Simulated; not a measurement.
Abridged output:

```
Pseudopotential: Sn, paw, valence charge 14
Pseudopotential: Ru, paw, valence charge 16
Crystal: 6 atoms, lattice volume = 91.640 Å³
Basis set: ecut = 420 eV, 1781 PW (Γ), exchange–correlation on 40×40×180 points (8 copies of the dense FFT grid, shifted against one another)
Bands: 53, of which v1, the nominal top of the filled ones, is band 46 counted from 1 (45 counted from 0)
Symmetry: 24 space group operations
k-points: 111 of 1296
Functional: x = pbesol(κ = 0.804, μ = 0.12345679012345678), c = pbesol(β = 0.046)
SCF iter   1: F=—  HF=-35167.158521 eV  |F-HF|=—  |Δ(HF+E_count)|=         —  Δρ=1.38e-2  dr2=2.63e-1  ethr=1.77e-3  ⟨swp⟩=6.3  Hψ=21388  notcnv=0
SCF iter   2: F=—  HF=-35167.123647 eV  |F-HF|=—  |Δ(HF+E_count)|=   3.49e-2  Δρ=6.24e-3  dr2=6.69e-2  ethr=2.86e-4  ⟨swp⟩=2.0  Hψ=7473  notcnv=0  defer=3
SCF 1 converged in 9 iterations: F = -35167.113935 eV  dr2 = 2.56e-10
SCF converged after 9 iterations
Free energy (F): -35167.113935 eV
Internal energy: -35167.075911 eV  (E = F + TS)
E sigma→0 (E₀):  -35167.094923 eV
Entropy (-TS):   -0.038024 eV (-6.337 meV/atom)
Fermi energy:    20.855069 eV
  E_disp       = -3.494171  (pairwise vdW)
--- Forces (eV/Å), atoms counted from 1 ---
  atom   1  Sn     0.00000000     0.00000000     0.00000000
  atom   2  Sn     0.00000000    -0.00000000     0.00000000
  atom   3  Ru    -0.00000000     0.00000000    -0.00000995
  atom   4  Ru    -0.00000000    -0.00000000    -0.00000995
  atom   5  Ru     0.00000000    -0.00000000     0.00000995
  atom   6  Ru     0.00000000     0.00000000     0.00000995
--- Stress (GPa, compression-positive) ---
       -0.004297       0.000000       0.000000
        0.000000      -0.004297       0.000000
        0.000000       0.000000       0.007511
  P = ⅓ Tr σ = -0.0004 GPa (-0.004 kbar)
```

Question: What was computed, and what are the main results?

Answer: SnRu$_{2}$ (space group P6_3/mmc, No. 194; a hypothetical phase, not in the database extracts checked), 6 atoms in the cell, with PBEsol-D3(BJ), PAW, 420 eV (without spin-orbit coupling). The last SCF converged to F = -35167.113935 eV, or -5861.1857 eV per atom, at a pressure of 0.00 GPa. The total energy compares only with runs of the same code, potentials and settings.

No phonon test of stability was made. All final runs are without spin polarisation. The cell was made from SnS2 by this change: S → Ru; the result is a hypothetical phase, not in the database extracts checked. SnRu2 changed shape or symmetry markedly on relaxing and may have left the parent's structure type. The program warned that a D3 coordination switch lies within reach, so dispersion energies are less smooth here.
